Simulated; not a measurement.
GaN (P6_3mc) under biaxial stress in the c plane (compression positive): hole mass along z by r2SCAN with spin-orbit coupling, rigid bands (plane waves, PAW). The unloaded cell, whose axes the loads refer to:

```
CELL_PARAMETERS angstrom
      3.18259     0.00000     0.00000
     -1.59130     2.75620     0.00000
      0.00000     0.00000     5.18543
ATOMIC_POSITIONS crystal
  Ga 0.33333 0.66667 0.99919
  Ga 0.66667 0.33333 0.49919
  N  0.33333 0.66667 0.37581
  N  0.66667 0.33333 0.87581
```

```tsv
biaxial stress in the c plane (compression positive) (GPa)	volume per atom (Å³)	hole mass along z (mₑ)
-8	11.72	0.369
-4	11.54	0.739
0	11.37	1.74
4	11.22	2.00
8	11.07	?
```

Question: Fit a straight line to ln(hole mass along z) against the load over the rows given, and predict the row at 8 GPa.

Answer: The means are x̄ = -2.000 GPa and ȳ = -0.0131; Σ(x − x̄)(y − ȳ) = 11.85 and Σ(x − x̄)² = 80.00, so the slope of ln(mass) is 11.85/80.00 per GPa. The rows given already bend away from the line, with the last one below it. At 8 GPa the line gives 4.34 mₑ; the calculation gives 2.06 mₑ, 110 % from it, so the trend bends or changes character over this range.

Masses are for dilute carriers at 300 K, harmonic means over directions unless an axis is named. Stresses and pressures are the targets of the relaxation. The structure type is held at every load. Geometry: cell and atoms relaxed with PBEsol.
